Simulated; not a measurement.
**Response to strain in CsSnI3**

The reference is CsSnI₃ in the cubic perovskite structure (space group Pm-3m, No. 221).

```yaml
crystal:
  lattice:
    - [6.13052, 0.00000, 0.00000]
    - [0.00000, 6.13052, 0.00000]
    - [0.00000, 0.00000, 6.13052]
  atoms:
    - { symbol: Cs, position: [0.00000, 0.00000, 0.00000] }
    - { symbol: Sn, position: [0.50000, 0.50000, 0.50000] }
    - { symbol: I, position: [0.50000, 0.00000, 0.50000] }
    - { symbol: I, position: [0.00000, 0.50000, 0.50000] }
    - { symbol: I, position: [0.50000, 0.50000, 0.00000] }
```

Cartesian axes are those of the cell as printed.

Strains are applied to the cell and any free atomic positions relax.

Level of theory: PBEsol, scalar-relativistic without spin-orbit coupling.

Notes on the quantities. energy relative to the base: free energy F.

```json
[
 {"uniaxial strain ε_zz (%)": "0", "energy relative to the base (meV/atom)": "0.0"},
 {"uniaxial strain ε_zz (%)": "0.6", "energy relative to the base (meV/atom)": "0.2"},
 {"uniaxial strain ε_zz (%)": "1.2", "energy relative to the base (meV/atom)": "0.9"},
 {"uniaxial strain ε_zz (%)": "1.8", "energy relative to the base (meV/atom)": "?"},
 {"uniaxial strain ε_zz (%)": "2.4", "energy relative to the base (meV/atom)": "3.3"},
 {"uniaxial strain ε_zz (%)": "3", "energy relative to the base (meV/atom)": "5.1"}
]
```

**Question.** Fit ΔE = Aε² + Bε³ (ε in %) to the rows shown and predict the withheld row.

**Answer.** Least squares on the printed values gives A = 0.622 and B = -0.019 meV/atom (largest residual 0.0 meV/atom); this predicts 1.9 meV/atom, and the run gives 1.9 meV/atom, in agreement.

Whether these cells are dynamically stable was not tested. Many cubic perovskites are stable only at high temperature; tilts and polar distortions were not tested.
